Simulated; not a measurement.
Start of a relaxation of In(As,Sb) alloy cell In8As5Sb3 (zinc blende start), prepared with a machine-learned potential:

```
CELL_PARAMETERS angstrom
      0.00174     6.35633     6.35633
      6.35633     0.00174     6.35633
      6.35633     6.35633     0.00174
ATOMIC_POSITIONS crystal
  In 0.99943 0.99943 0.99943
  In 0.01524 0.01524 0.48590
  In 0.01524 0.48590 0.01524
  In 0.99380 0.49207 0.49207
  In 0.48590 0.01524 0.01524
  In 0.49207 0.99380 0.49207
  In 0.49207 0.49207 0.99380
  In 0.50736 0.50736 0.50736
  As 0.12237 0.12237 0.12237
  As 0.12542 0.12542 0.62880
  As 0.12542 0.62880 0.12542
  Sb 0.11844 0.62513 0.62513
  As 0.62880 0.12542 0.12542
  Sb 0.62513 0.11844 0.62513
  Sb 0.62513 0.62513 0.11844
  As 0.62818 0.62818 0.62818
```

These are PBE (plane waves to 420 eV, PAW) values and carry that method's errors. No spin–orbit coupling. Its k-point mesh 4×4×4, Fermi–Dirac width 0.01 eV.

Held fixed: nothing of the cell; free forces relaxed under 0.03 eV/Å.

Question: What does it relax into, and how much energy is released?

Answer: The energy falls by 0.185 eV, and the end has space group R3m, which the start had and the run cannot lower.

```
CELL_PARAMETERS angstrom
      0.00701     6.36405     6.36405
      6.36405     0.00701     6.36405
      6.36405     6.36405     0.00701
ATOMIC_POSITIONS crystal
  In 0.99922 0.99922 0.99922
  In 0.00916 0.00916 0.49100
  In 0.00916 0.49100 0.00916
  In 0.99683 0.49521 0.49521
  In 0.49100 0.00916 0.00916
  In 0.49521 0.99683 0.49521
  In 0.49521 0.49521 0.99683
  In 0.50507 0.50507 0.50507
  As 0.12446 0.12446 0.12446
  As 0.12509 0.12509 0.62455
  As 0.12509 0.62455 0.12509
  Sb 0.12419 0.62500 0.62500
  As 0.62455 0.12509 0.12509
  Sb 0.62500 0.12419 0.62500
  Sb 0.62500 0.62500 0.12419
  As 0.62575 0.62575 0.62575
```
